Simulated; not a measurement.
Model: beta-cristobalite SiO2(111) with single silanols, 2x2 cell, lowest Si atoms H-capped and held; cell 10.3 x 10.3 Å at 60°; in-plane lattice constant set by hand; about 7 Å thick over its heavy atoms, 24 atoms held. Computed with PBE-D3(BJ) (plane waves to 420 eV, PAW). Sampling: 1x1x1 k points. The slab states were run without spin polarisation. Results hold for this slab, coverage and mesh. Energies are static: no zero-point or thermal part. Relaxed states are local minima reached from one prepared geometry each.

One H2O a cell is brought to the surface left by an earlier step (the surface fragment of GeH4 exchanges a second ligand with a neighbouring O-H group), after H2 has left. Relaxed result near the molecule:

```csv
atom,x (Å),y (Å),z (Å)
Si(12),7.009,4.320,7.612
O(29),5.421,4.464,7.222
O(36),7.372,2.720,7.490
O(48),5.363,7.804,9.001
O(50),7.038,5.052,9.091
O(52),2.370,3.997,9.023
H(53),1.741,4.208,9.728
O(54),4.898,-0.278,9.346
H(55),4.784,0.616,9.758
Ge(a0),5.854,6.254,9.830
H(a2),4.551,5.467,10.020
H(a4),6.638,6.758,11.037
O(c0),4.588,2.386,10.112
H(c1),5.381,2.883,9.855
H(c2),3.846,2.868,9.688
```

Question: What is the adsorption energy against the free H2O and the slab before, and how much of it is dispersion?

Answer: -0.63 eV (negative: bound); the D3 term gives -0.16 eV of it. Hydrogen-bond contacts: O(c0)...H(55) 1.82 Å, H(c2)...O(52) 1.97 Å.

The cristobalite slab is an idealised model of a hydroxylated silica surface, not a relaxed bulk phase.
